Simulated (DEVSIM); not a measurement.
Structure: TiN/AlN/p-GaAs capacitor, at 400 K.

```tsv
layer (left to right)	material	thickness (nm)	Na (cm⁻³)
1	AlN	3.00	-
2	GaAs	11000	3.6e15
```

Metal gate on the left, work function 4.7 eV. Fixed charge at the semiconductor interface -4.6e10 cm⁻² (in units of +e); no interface traps.

The device is made up for the run: typed textbook-type constants, with dimensions and the other settings drawn at random. Values at 300 K; Nc and Nv go as T^1.5, mobilities as T to minus their exponent, the gap by Varshni's rule with the affinity fixed.

| parameter | AlN | GaAs |
|---|---|---|
| gap (eV) | 6.1 | 1.424 |
| affinity (eV) | 1.9 | 4.07 |
| permittivity | 8.5 | 12.9 |
| Nc (cm⁻³) | - | 4.7e17 |
| Nv (cm⁻³) | - | 9e18 |
| Varshni α (eV/K) | - | 0.000541 |
| Varshni β (K) | - | 204 |

Simulated with DEVSIM: 1D Poisson equation in equilibrium, Boltzmann statistics, complete ionisation; no quantum confinement or tunnelling. Metal contacts follow the ideal Schottky-Mott rule: no Fermi-level pinning, no interface dipoles.

The temperature was swept, all else fixed.

| temperature (K) | flat-band voltage (V) | minimum of the low-frequency capacitance (μF/cm²) | threshold voltage (band bending 2φF) (V) |
|---|---|---|---|
| 250 | -0.65 | 0.0179 | 0.55 |
| 300 | -0.59 | 0.0187 | 0.52 |
| 350 | -0.53 | 0.0201 | 0.49 |
| 400 | -0.46 | 0.0215 | 0.46 |
| 450 | -0.39 | 0.0232 | 0.43 |
| 500 | -0.33 | 0.0260 | 0.40 |

From the first row to the last the flat-band voltage goes from -0.65 to -0.33. From the first row to the last the minimum of the low-frequency capacitance goes from 0.0179 to 0.0260.
